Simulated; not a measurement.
AlP: response to strain

Take AlP in the zinc blende structure (space group F-43m, No. 216; a = 5.5078 Å) as the base. Axes: x, y, z lie along the cube axes.

Strains are applied to the cell and any free atomic positions relax; under biaxial strain the out-of-plane vector relaxes too.

Method: PBE/PAW, spin-orbit coupling left out.

Candidates:
(a) strain tensor (xx, yy, zz, yz, xz, xy) = (+0.51, −1.18, +3.42, +0.27, +0.52, +0.84) %
(b) uniaxial strain ε_xx = −5.34 %
(c) uniaxial strain ε_yy = −2.10 %
(d) isotropic strain +1.41 %
(e) biaxial strain −0.96 %, plane normal [111], relaxed out of plane

Notes on the quantities. energy relative to the base: free energy F.

Q: Order them by energy relative to the base, lowest first.

A: (e) biaxial strain −0.96 %, plane normal [111], relaxed out of plane (+2.2 meV/atom), (c) uniaxial strain ε_yy = −2.10 % (+3.6 meV/atom), (d) isotropic strain +1.41 % (+9.2 meV/atom), (a) strain tensor (xx, yy, zz, yz, xz, xy) = (+0.51, −1.18, +3.42, +0.27, +0.52, +0.84) % (+10 meV/atom), (b) uniaxial strain ε_xx = −5.34 % (+24 meV/atom)

Whether these cells are dynamically stable was not tested.
